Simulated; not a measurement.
The parent structure is Sr₃BiN in the anti-perovskite structure (space group Pm-3m, No. 221; a = 5.250 Å; a cell from a computed database, its experimental status unchecked).

Level of theory: PBE, PAW, cutoff 420 eV, no spin-orbit coupling, earlier PAW set.

For the base:

The electron mass is 0.099, 0.70 mₑ (at Γ) and the width of the top valence band is 1.57 eV.

Now apply this change: an isotropic linear strain of −2.35 %, atoms relaxed at fixed cell.

Task: Estimate the effect on the energy relative to the base.

Result: The energy rises by 21 meV/atom.

Task: Estimate the effect on the electron mass.

Result: The electron mass (degenerate bands, along [100]) becomes 0.069, 0.68 mₑ (at Γ) (base: 0.099, 0.70 mₑ (at Γ)).

Task: How does this affect the mean gap deformation potential ΔEg/Δln V?

Result: The mean gap deformation potential ΔEg/Δln V comes out as +1.7 eV.

Task: What does the calculation give for the width of the top valence band after the change?

Result: The width of the top valence band increases by 0.075 eV, from 1.57 eV to 1.65 eV.

Spin-orbit coupling, missing from the scalar runs, can matter with Bi. Masses are band curvatures over ±0.01 Å⁻¹ around the edge. No phonon test of stability was made.
